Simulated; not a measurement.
Start of a relaxation of GaSe on SnS2 (SnS2 octahedral (1T); facing atoms over hollows or bridges; layers strained to one cell):

```yaml
crystal:
  lattice:
    - [3.66429, 0.00000, 0.00000]
    - [-1.83214, 3.17337, 0.00000]
    - [0.00000, 0.00000, 28.86000]
  atoms:
    - { symbol: S, position: [0.66667, 0.33333, 0.31185] }
    - { symbol: Sn, position: [0.00000, 0.00000, 0.36313] }
    - { symbol: S, position: [0.33333, 0.66667, 0.41441] }
    - { symbol: Se, position: [0.66667, 0.33333, 0.52183] }
    - { symbol: Ga, position: [0.33333, 0.66667, 0.56237] }
    - { symbol: Ga, position: [0.33333, 0.66667, 0.64761] }
    - { symbol: Se, position: [0.66667, 0.33333, 0.68815] }
```

Level of theory: PBE+D3(BJ) (plane waves to 420 eV, PAW). Scalar-relativistic, without spin–orbit coupling. Its k-point mesh 9×9×1, Fermi–Dirac width 0.01 eV. A dipole correction is on.

Held fixed: the whole cell; free forces relaxed under 0.012 eV/Å.

Problem. What does it relax into, and how much energy is released?

Solution. The energy falls by 0.032 eV, and the end has space group P3m1, which the start had and the run cannot lower; the largest move of an atom within the cell is 0.059 Å (Se4).

```yaml
crystal:
  lattice:
    - [3.66429, 0.00000, 0.00000]
    - [-1.83214, 3.17337, 0.00000]
    - [0.00000, 0.00000, 28.86000]
  atoms:
    - { symbol: S, position: [0.66667, 0.33333, 0.31228] }
    - { symbol: Sn, position: [0.00000, 0.00000, 0.36366] }
    - { symbol: S, position: [0.33333, 0.66667, 0.41503] }
    - { symbol: Se, position: [0.66667, 0.33333, 0.51979] }
    - { symbol: Ga, position: [0.33333, 0.66667, 0.56230] }
    - { symbol: Ga, position: [0.33333, 0.66667, 0.64684] }
    - { symbol: Se, position: [0.66667, 0.33333, 0.68945] }
```
